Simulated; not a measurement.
```xyz
16
Lattice="5.6593 0.0000 0.0000 0.0000 5.6569 0.0000 0.0000 0.0000 11.2079" Properties=species:S:1:pos:R:3 pbc="T T T"
Cu     0.0000     0.0000    -0.0120
Cu     2.8297     2.8284     5.6162
Cu     0.0000     2.8284     2.7897
Cu     2.8297     0.0000     8.4179
Ga     0.0000     0.0000     5.6067
Al     2.8297     2.8284    -0.0041
Ga     2.8297     0.0000     2.7993
Al     0.0000     2.8284     8.4100
Se     1.4275     1.4241     7.0294
Se     4.2572     4.2328     1.3765
Se     4.2445     1.4243     9.8069
Se     1.4148     4.2064     4.2030
Se     1.4021     1.4241     1.3765
Se     4.2318     4.2328     7.0294
Se     4.2445     1.4504     4.2030
Se     1.4148     4.2326     9.8069
```

Computed with PBE (plane waves to 420 eV, PAW). Spin–orbit coupling is left out; PBE gaps are too small against experiment. Its k-point mesh 4×4×2, Fermi–Dirac width 0.01 eV.

Give the composition and order of this alloy cell, and its volume, bond lengths and gap.

A 16-atom cell of Cu(Ga,Al)Se2 started in the chalcopyrite structure, site fractions Ga 0.500, Al 0.500, short-range order 0.00 among the nearest mixed sites of the first mixed sublattice (0 is random, a negative value favours unlike neighbours), space group P222_1 at the end, an ordered arrangement that its symmetry holds.
The volume per atom is 22.43 Å³, the Cu–Se bonds (within 1.22 times the sum of covalent radii) comes out as 2.435 Å on average, from 2.429 to 2.441 (16) and the Ga–Se bonds (within 1.22 times the sum of covalent radii) is 2.466 Å on average, from 2.465 to 2.468 (8). The Al–Se bonds (within 1.22 times the sum of covalent radii) is 2.433 Å on average, from 2.432 to 2.434 (8) and the PBE gap over the mesh and listed points off it comes out as 0.37 eV.
